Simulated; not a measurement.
A periodic model of liquid or glassy (it is in mid-quench) La24Al24O72: The frame is taken from the quench, at a set temperature of 2030 K (mean kinetic temperature of the ramp that ends there 2026 K), run with the CHGNet potential and a short-range wall. O atoms were pushed apart under 1.9 Å during the dynamics, to hinder bonds among them. The volume is set by the preparation, not predicted. It is a model cell: composition and starting density were chosen by hand, and all elements were melted together. The stretch lasted under a few ps.

```yaml
crystal:
  lattice:
    - [11.65570, 0.00000, 0.00000]
    - [0.00000, 11.65570, 0.00000]
    - [0.00000, 0.00000, 11.65570]
  atoms:
    - { symbol: La, position: [0.37562, 0.04297, 0.29484] }
    - { symbol: La, position: [0.15293, 0.29086, 0.20104] }
    - { symbol: La, position: [0.71124, 0.56839, 0.59910] }
    - { symbol: La, position: [0.06042, 0.11399, 0.43828] }
    - { symbol: La, position: [0.54704, 0.14446, 0.59969] }
    - { symbol: La, position: [0.86496, 0.24477, 0.58301] }
    - { symbol: La, position: [0.08495, 0.52665, 0.47226] }
    - { symbol: La, position: [0.34569, 0.72739, 0.17891] }
    - { symbol: La, position: [0.56726, 0.24442, 0.05898] }
    - { symbol: La, position: [0.02805, 0.78979, 0.69621] }
    - { symbol: La, position: [0.55870, 0.74306, 0.35700] }
    - { symbol: La, position: [0.04629, 0.50556, 0.74566] }
    - { symbol: La, position: [0.28076, 0.47206, 0.95595] }
    - { symbol: La, position: [0.69456, 0.98684, 0.27310] }
    - { symbol: La, position: [0.00712, 0.87912, 0.27191] }
    - { symbol: La, position: [0.35217, 0.53030, 0.56390] }
    - { symbol: La, position: [0.40421, 0.16012, 0.81104] }
    - { symbol: La, position: [0.51768, 0.93316, 0.96242] }
    - { symbol: La, position: [0.39824, 0.42174, 0.28841] }
    - { symbol: La, position: [0.56627, 0.58084, 0.01574] }
    - { symbol: La, position: [0.82441, 0.94718, 0.60530] }
    - { symbol: La, position: [0.24965, 0.81515, 0.46573] }
    - { symbol: La, position: [0.26015, 0.24630, 0.59086] }
    - { symbol: La, position: [0.92909, 0.00399, 0.01086] }
    - { symbol: Al, position: [0.48614, 0.45187, 0.77192] }
    - { symbol: Al, position: [0.94764, 0.30680, 0.91295] }
    - { symbol: Al, position: [0.80953, 0.39146, 0.09115] }
    - { symbol: Al, position: [0.89646, 0.73731, 0.43500] }
    - { symbol: Al, position: [0.69770, 0.33470, 0.84010] }
    - { symbol: Al, position: [0.07751, 0.70897, 0.03586] }
    - { symbol: Al, position: [0.36053, 0.69814, 0.84776] }
    - { symbol: Al, position: [0.32301, 0.14975, 0.08641] }
    - { symbol: Al, position: [0.23513, 0.86800, 0.95565] }
    - { symbol: Al, position: [0.67727, 0.06924, 0.81021] }
    - { symbol: Al, position: [0.68699, 0.21154, 0.34467] }
    - { symbol: Al, position: [0.07277, 0.02724, 0.72070] }
    - { symbol: Al, position: [0.32115, 0.93219, 0.68675] }
    - { symbol: Al, position: [0.63138, 0.49589, 0.25435] }
    - { symbol: Al, position: [0.52855, 0.83689, 0.64363] }
    - { symbol: Al, position: [0.88320, 0.65643, 0.95821] }
    - { symbol: Al, position: [0.84373, 0.60530, 0.17802] }
    - { symbol: Al, position: [0.13204, 0.26455, 0.87662] }
    - { symbol: Al, position: [0.71926, 0.81106, 0.08227] }
    - { symbol: Al, position: [0.59423, 0.38926, 0.43292] }
    - { symbol: Al, position: [0.91183, 0.41824, 0.31875] }
    - { symbol: Al, position: [0.07205, 0.61292, 0.22291] }
    - { symbol: Al, position: [0.73726, 0.75548, 0.81310] }
    - { symbol: Al, position: [0.89994, 0.20965, 0.24344] }
    - { symbol: O, position: [0.17396, 0.91902, 0.64876] }
    - { symbol: O, position: [0.17935, 0.97711, 0.38116] }
    - { symbol: O, position: [0.64312, 0.42335, 0.10921] }
    - { symbol: O, position: [0.75649, 0.10954, 0.68316] }
    - { symbol: O, position: [0.07048, 0.28053, 0.53108] }
    - { symbol: O, position: [0.90756, 0.44235, 0.48437] }
    - { symbol: O, position: [0.95880, 0.87119, 0.47174] }
    - { symbol: O, position: [0.80354, 0.12916, 0.40787] }
    - { symbol: O, position: [0.60396, 0.82863, 0.17148] }
    - { symbol: O, position: [0.98131, 0.93435, 0.79905] }
    - { symbol: O, position: [0.52902, 0.02269, 0.77274] }
    - { symbol: O, position: [0.70603, 0.30137, 0.46232] }
    - { symbol: O, position: [0.59820, 0.96257, 0.57673] }
    - { symbol: O, position: [0.75351, 0.90887, 0.79510] }
    - { symbol: O, position: [0.38261, 0.64697, 0.00154] }
    - { symbol: O, position: [0.28274, 0.96944, 0.83337] }
    - { symbol: O, position: [0.69913, 0.97335, 0.05640] }
    - { symbol: O, position: [0.62911, 0.48086, 0.84521] }
    - { symbol: O, position: [0.25524, 0.43906, 0.41200] }
    - { symbol: O, position: [0.45044, 0.31618, 0.71444] }
    - { symbol: O, position: [0.39370, 0.65852, 0.41955] }
    - { symbol: O, position: [0.35865, 0.86404, 0.06035] }
    - { symbol: O, position: [0.61258, 0.53777, 0.40627] }
    - { symbol: O, position: [0.84702, 0.92994, 0.21140] }
    - { symbol: O, position: [0.00814, 0.16338, 0.92582] }
    - { symbol: O, position: [0.70529, 0.65424, 0.13690] }
    - { symbol: O, position: [0.12047, 0.85934, 0.04995] }
    - { symbol: O, position: [0.13745, 0.15579, 0.74147] }
    - { symbol: O, position: [0.43737, 0.10977, 0.98699] }
    - { symbol: O, position: [0.91725, 0.63208, 0.32933] }
    - { symbol: O, position: [0.93819, 0.31773, 0.14360] }
    - { symbol: O, position: [0.44647, 0.82015, 0.78309] }
    - { symbol: O, position: [0.24546, 0.22305, 0.37334] }
    - { symbol: O, position: [0.83655, 0.52211, 0.03531] }
    - { symbol: O, position: [0.17563, 0.62589, 0.11773] }
    - { symbol: O, position: [0.64408, 0.73650, 0.92658] }
    - { symbol: O, position: [0.84139, 0.63986, 0.78649] }
    - { symbol: O, position: [0.89492, 0.38385, 0.77153] }
    - { symbol: O, position: [0.22026, 0.72496, 0.87694] }
    - { symbol: O, position: [0.79990, 0.30246, 0.94823] }
    - { symbol: O, position: [0.37081, 0.06673, 0.63995] }
    - { symbol: O, position: [0.45168, 0.36512, 0.49726] }
    - { symbol: O, position: [0.94578, 0.65409, 0.54702] }
    - { symbol: O, position: [0.40219, 0.87014, 0.35013] }
    - { symbol: O, position: [0.07241, 0.39352, 0.95580] }
    - { symbol: O, position: [0.20591, 0.63793, 0.58064] }
    - { symbol: O, position: [0.94974, 0.28102, 0.35376] }
    - { symbol: O, position: [0.15971, 0.67892, 0.33058] }
    - { symbol: O, position: [0.74954, 0.18908, 0.18373] }
    - { symbol: O, position: [0.70444, 0.37207, 0.66253] }
    - { symbol: O, position: [0.03603, 0.47215, 0.26231] }
    - { symbol: O, position: [0.22883, 0.05585, 0.16545] }
    - { symbol: O, position: [0.61844, 0.20338, 0.84925] }
    - { symbol: O, position: [0.39860, 0.84713, 0.58715] }
    - { symbol: O, position: [0.03193, 0.67267, 0.90147] }
    - { symbol: O, position: [0.41122, 0.21932, 0.17440] }
    - { symbol: O, position: [0.47138, 0.37625, 0.94580] }
    - { symbol: O, position: [0.63877, 0.75655, 0.65676] }
    - { symbol: O, position: [0.97722, 0.06764, 0.62102] }
    - { symbol: O, position: [0.25893, 0.45422, 0.14603] }
    - { symbol: O, position: [0.51347, 0.59350, 0.21798] }
    - { symbol: O, position: [0.95727, 0.70210, 0.12936] }
    - { symbol: O, position: [0.56059, 0.11558, 0.37306] }
    - { symbol: O, position: [0.74773, 0.79782, 0.43047] }
    - { symbol: O, position: [0.51527, 0.54994, 0.65224] }
    - { symbol: O, position: [0.77974, 0.48869, 0.24658] }
    - { symbol: O, position: [0.59224, 0.33261, 0.29286] }
    - { symbol: O, position: [0.00049, 0.10971, 0.20131] }
    - { symbol: O, position: [0.39350, 0.54042, 0.80958] }
    - { symbol: O, position: [0.25998, 0.21485, 0.96960] }
    - { symbol: O, position: [0.84888, 0.79616, 0.96325] }
    - { symbol: O, position: [0.20013, 0.39891, 0.77672] }
```

Method: PBE, scalar-relativistic without spin-orbit coupling (plane waves to 420 eV, PAW). Sampling: the zone centre alone; Fermi-Dirac width 0.1 eV; no spin polarisation.

Problem. What static pressure (without the ions' kinetic part) does the frame have on this sampling and cutoff?

Solution. 9.41 GPa

Problem. Which atoms bear the largest forces, and how large is the r.m.s. force component?

Solution. O117 (9.35 eV/Å along [-0.65, 0.73, 0.22]), Al25 (7.92 eV/Å along [0.88, -0.45, -0.13]), O106 (6.54 eV/Å along [0.79, -0.56, 0.24]), Al29 (5.68 eV/Å along [-0.01, 0.67, -0.75]), Al42 (5.23 eV/Å along [0.83, -0.52, -0.18]), Al48 (5.20 eV/Å along [-0.49, -0.63, -0.60]), O114 (5.10 eV/Å along [0.74, -0.62, 0.28]), Al44 (4.66 eV/Å along [-0.45, -0.15, 0.88]). The r.m.s. component is 1.78 eV/Å.
